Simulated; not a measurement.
BaSnO3 (Pm-3m) under uniaxial stress along [110] (compression positive): band gap by PBEsol with spin-orbit coupling, rigid bands (plane waves, PAW). The unloaded cell, whose axes the loads refer to:

```xyz
5
Lattice="4.1219 0.0000 0.0000 0.0000 4.1219 0.0000 0.0000 0.0000 4.1219" Properties=species:S:1:pos:R:3 pbc="T T T"
Ba     2.0610     2.0610     2.0610
Sn     0.0000     0.0000     0.0000
O      0.0000     2.0610     0.0000
O      2.0610     0.0000     0.0000
O      0.0000     0.0000     2.0610
```

| uniaxial stress along [110] (compression positive) (GPa) | volume per atom (Å³) | band gap (eV) |
|---|---|---|
| -2 | 14.07 | 0.79 |
| -1 | 14.04 | 0.83 |
| 0 | 14.01 | 0.86 |
| 1 | 13.98 | ? |
| 2 | 13.95 | 0.90 |

**Question.** Fit a straight line to band gap against the load over the rows given, and predict the row at 1 GPa.

**Answer.** The means are x̄ = -0.250 GPa and ȳ = 0.8450; Σ(x − x̄)(y − ȳ) = 0.2350 and Σ(x − x̄)² = 8.750, so the slope is 26.9 meV per GPa, and the rows given lie within 8.3 meV of the line. At 1 GPa the line gives 0.88 eV; the calculation gives 0.88 eV too, so the two agree within the resolution of the gaps.

 Stresses and pressures are the targets of the relaxation. Gaps are resolved to about 0.01 eV. The structure type is held at every load. Geometry: cell and atoms relaxed with PBEsol.
